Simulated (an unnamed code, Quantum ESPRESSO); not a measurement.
**Code comparison for NaSbF₆ (Fm-3m, 8 atoms in the cell)**

Zone-centre phonon calculation.

```yaml
crystal:
  lattice:
    - [0.00000, 4.10773, 4.10773]
    - [4.10773, 0.00000, 4.10773]
    - [4.10773, 4.10773, 0.00000]
  atoms:
    - { symbol: Na, position: [0.50000, 0.50000, 0.50000] }
    - { symbol: Sb, position: [0.00000, 0.00000, 0.00000] }
    - { symbol: F, position: [0.77128, 0.77128, 0.22872] }
    - { symbol: F, position: [0.22872, 0.22872, 0.77128] }
    - { symbol: F, position: [0.22872, 0.77128, 0.77128] }
    - { symbol: F, position: [0.77128, 0.22872, 0.22872] }
    - { symbol: F, position: [0.77128, 0.22872, 0.77128] }
    - { symbol: F, position: [0.22872, 0.77128, 0.22872] }
```

Shared settings, as the unnamed code writes them: kpoints.mp_grid.grid = 5 5 5; scf.occupations.method = fermi_dirac; scf.occupations.width = 0.01 eV. Potentials and cutoffs stand in the table.

| code | model | highest zone-centre frequency, without LO-TO term (cm⁻¹) | cutoff |
|---|---|---|---|
| unnamed code | LDA (PW92), default PAW files made with PBE | 661 | 420 eV |
| Quantum ESPRESSO | LDA (PZ), GBRV 1.5 ultrasoft (LDA) pseudopotentials | 679 | 40 Ry |

On the unnamed code's run: spin-orbit coupling is off.

The spread over the programs that give each value: highest zone-centre frequency, without LO-TO term within 18.0 cm⁻¹.

The two LDA parametrisations differ only slightly; the potentials and cutoffs differ too.

Both programs also find a threefold imaginary mode at the zone centre (46i cm⁻¹ in the unnamed code, 64i cm⁻¹ in Quantum ESPRESSO). The fluorine positions were not relaxed in the rescaled cell, and leftover forces along the Sb–F bonds can by themselves make soft modes imaginary, so this does not show that the relaxed cubic structure is unstable.

The starting cell comes from a database of computed structures (which also holds hypothetical and non-ambient phases and stackings), without a prior relaxation at this level. Its lattice was rescaled by a random factor within 2.5 % of one.

Keys are those of the unnamed code.
